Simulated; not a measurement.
**Hypothetical rock salt MoP under a change: biaxial strain −0.53 %, plane normal [111], relaxed out of plane**

The parent structure is MoP in the rock salt structure (space group Fm-3m, No. 225; a = 4.901 Å; a hypothetical phase, not in the database extracts checked). Axes: x, y, z lie along the cube axes.

Perturbation: biaxial strain −0.53 %, plane normal [111], relaxed out of plane (Cartesian); in-plane vectors clamped, the third vector and the atoms free.

Calculations: PBEsol/PAW, scalar-relativistic without spin-orbit coupling. Settings: 16×16×16 k-points, 0.05 eV Fermi–Dirac smearing.

```tsv
quantity	base	changed	shift
volume per atom	14.71 Å³	14.76 Å³	+0.041 Å³
shortest interatomic distance	2.450 Å	2.453 Å	+0.0025 Å
energy relative to the base (free energy F)	0 meV/atom	-0.4 meV/atom	-0.4 meV/atom
pressure (mean of the normal stresses, compression positive)	0.0 GPa	-0.6 GPa	-0.6 GPa
band gap	zero	zero	–
out-of-plane strain (rough)	–	+1.35 %	–
mean in-plane stress (compression positive) (rough)	–	-0.9 GPa	–
```

Final structure (turned so that z lies along the plane normal):

```
MoP
1.0
    3.44706     0.00000     0.00000
    1.72353     2.98524     0.00000
    1.72353    -0.99508     2.86778
P Mo
1 1
Direct
  0.00000   0.00000   0.00000
  0.00000   0.50000   0.50000
```

Without a gap, meshes like the base's 16×16×16 leave anisotropic stresses uncertain by several tenths of a GPa, and small strain energies with them. Here the energy falls under strain and in-plane compression leaves in-plane tension, the reverse of a stable crystal's response. This suggests that the cubic cell is held by symmetry and unstable against this rhombohedral distortion, though a denser mesh would have to confirm it. Other distortions were not tested. All final runs are without spin polarisation. An odd electron count without spin: MoP. MoP has a high density of states at the Fermi level and may be magnetic at this level.
